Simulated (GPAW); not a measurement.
## σxx against uniaxial strain in antifluorite Be2C (space group 225): C11 (GPAW, PBE)

```xyz
3
Lattice="0.0000 2.1746 2.1746 2.1419 0.0000 2.1746 2.1419 2.1746 0.0000" Properties=species:S:1:pos:R:3 pbc="T T T"
Be     1.0710     1.0873     1.0873
Be     3.2129     3.2618     3.2618
C      0.0000     0.0000     0.0000
```

Computed with PBE, GPAW PAW datasets PBE (gpaw-data 1.0.1) (plane waves; GPAW). Settings: mode = pw; ecut = 1040 eV; xc = PBE; kpts = 14 14 14; mesh shift (steps) = 0 0 0; occupations.name = fermi-dirac; occupations.width = 0.01 eV; nbands = -8; convergence.density = 1e-06 e/electron; convergence.energy = 1e-06 eV/electron; convergence.bands = -6; symmetry.symmorphic = false; symmetry.tolerance = 0.0005; maxiter = 120. The cell above is the first row's. The rows stretch one cube axis (x) by the strain ε and hold the other two. Stress is positive in tension. In all rows fractional positions and the k mesh are held.

```csv
ε (%),σxx (GPa)
-1.5,-8.59
-1.0,-5.63
-0.5,-2.73
0.0,0.11
0.5,2.90
1.0,5.64
1.5,8.32
2.0,?
```

Problem. Fit σxx against ε with a parabola, and predict the withheld value at ε = 2.0.

Solution. Least squares gives σxx = 0.112 + 5.6357·ε - 0.1095·ε². Residuals (row less fit): -0.002, 0.003, 0.003, -0.002, -0.002, 0.002, 0.001; standard error 0.003 (degrees of freedom: 4). The slope at ε = 0, 5.6357 GPa per cent, gives C11 ≈ 100 × 5.6357 = 564 GPa, for the static lattice. At the withheld row, σxx = 0.112 + 5.6357 × 2.0 - 0.1095 × 2.0² = 10.945 GPa. The calculation gives 10.95 GPa, which the fit meets to the printed digits. The row lies outside the fitted rows, so this is an extrapolation. From the scatter of the fitted rows alone, a prediction at this place has a standard error of 0.006 GPa, so the miss is 0.9 times that.

Carrying the step between the two nearest rows on in a straight line would have given 11.00, off by 0.05; series whose last step already gives the withheld value aren't shown. The reference cell has the volume at which an earlier scan in this program and functional put its minimum by a fit. The runs keep the symmetry of the cell, so they don't test it for distortions. The unstrained cell stands at a pressure of -0.11 GPa, and the constants belong to that pressure. By symmetry this strain leaves no force on the atoms; the largest in the rows is 0.000 eV/Å. Cutoffs and mesh are single choices, not tested for convergence of this quantity. Series with a scatter that would blur these digits, or in which a gap closes, are not shown. Strain series were run only where this level's volume lies within 10 % of a first guess from the measured size.
